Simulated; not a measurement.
Consider AlAs in the zinc blende structure (space group F-43m, No. 216; a = 5.728 Å). Axes: x, y, z lie along the cube axes.

(Cell as relaxed with PBE.)

Levels (PAW, earlier PAW set): PBE (420 eV, scalar-relativistic without spin-orbit coupling); PBEsol (420 eV, without spin-orbit coupling).

Each level relaxes its own structure.

```tsv
base	PBE	PBEsol
volume per atom	23.49 Å³	22.84 Å³
lattice parameter a	5.728 Å	5.674 Å
band gap	1.50 eV	1.34 eV
```

One thing is altered: tensile biaxial strain of 3.56 % in the plane normal to [111], as in epitaxy on a mismatched substrate; the out-of-plane cell vector and the atoms relax.

```json
[
 {"quantity": "valence-band top at Γ (three highest levels, from the VBM)", "PBE": "0.00, -0.31, -0.31 eV", "PBEsol": "0.00, -0.35, -0.35 eV"},
 {"quantity": "band gap", "PBE": "1.10 eV", "PBEsol": "1.12 eV"},
 {"quantity": "out-of-plane strain", "PBE": "-1.62 %", "PBEsol": "-1.79 %"}
]
```

PBE's band gap lies 0.02 eV below PBEsol's; PBE's out-of-plane strain lies 0.177 % above PBEsol's. Neither level is exact; PBEsol is the comparison here, not a measurement.

No phonon test of stability was made.
